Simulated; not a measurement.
Levels about the gap of amorphous IGZO (In9Ga9Zn9O37) (64 atoms in a cell of 808 Å³, 5.84 g/cm³; zone centre alone, so wide bands show as single levels with stretches between that a denser mesh fills), at the geometry that PBE relaxed, where it gives 1.4 GPa on a denser mesh. Exact exchange is cut at the faces of this small cell, which leaves a finite-size error. The participation number counts the atoms over which a state spreads; weights are charges in smoothed Voronoi cells. The levels come from a single point, so bond lengths are those of that geometry. Method of the levels: HSE06, scalar-relativistic without spin-orbit coupling. Sampling: the zone centre alone; Fermi-Dirac width 0.01 eV; collinear spin, started from moments on atoms (the moments died out). The usual formal charges leave 2 holes over, so the level spacing at the Fermi energy parts defect or band states and needn't be the band gap. At PBE the levels at the filled edge of the gap are localised (band-tail or defect states). With spare charge at the zone centre alone, a hybrid can open a spacing that a denser mesh would close.

A CHGNet melt-quench gave the starting glass, which DFT then relaxed. O atoms were pushed apart under 1.9 Å during the dynamics, to hinder bonds among them. The hot cell started wider than the set density and was brought back towards it in steps. It is the lowest in DFT energy of 2 quenches. It is a model cell: composition and starting density were chosen by hand, and all elements were melted together. No dispersion term was used. Its density started from a set value of 5.84 and ended at 5.84 g/cm³. The quench (nominally 260 K/ps over its main leg) was far faster than any real one, so the model tends to hold more defects than a real film. One small periodic cell is one sample of the glass; other quenches scatter about these values. The volume was held where the preparation left it and the shape relaxed, at a PBE pressure of 1.4 GPa. Stress components on the final sampling reach 1.4 GPa.

```tsv
E - E(highest filled), eV	filling	spin	participation number	largest on	weight O	weight In	weight Ga	weight Zn
-0.07	filled	up	14.3	O, 3 neighbours	0.89	0.01	0.02	0.08
-0.05	filled	dn	14.5	O, 3 neighbours	0.88	0.02	0.01	0.09
-0.05	filled	up	14.5	O, 3 neighbours	0.88	0.02	0.01	0.09
-0.01	filled	up	12.6	O, 3 neighbours	0.89	0.01	0.01	0.08
-0.01	filled	dn	12.6	O, 3 neighbours	0.89	0.01	0.01	0.08
0.00	filled	dn	14.9	O, 3 neighbours	0.87	0.02	0.01	0.10
0.00	filled	up	14.9	O, 3 neighbours	0.87	0.02	0.01	0.10
2.74	empty	dn	57.2	In, 6 neighbours	0.51	0.23	0.14	0.12
2.74	empty	up	57.2	In, 6 neighbours	0.51	0.23	0.14	0.12
5.36	empty	up	28.0	In, 6 neighbours	0.62	0.26	0.04	0.08
5.36	empty	dn	28.0	In, 6 neighbours	0.62	0.26	0.04	0.08
5.57	empty	up	33.2	In, 5 neighbours	0.57	0.30	0.07	0.07
5.57	empty	dn	33.2	In, 5 neighbours	0.57	0.30	0.07	0.07
5.79	empty	dn	29.4	In, 6 neighbours	0.57	0.25	0.06	0.12
```

Most localised among these is the filled level at -0.01 eV, on a O atom, which has 3 neighbours (Zn 2.00 Å, In 2.05 Å, Zn 2.09 Å).
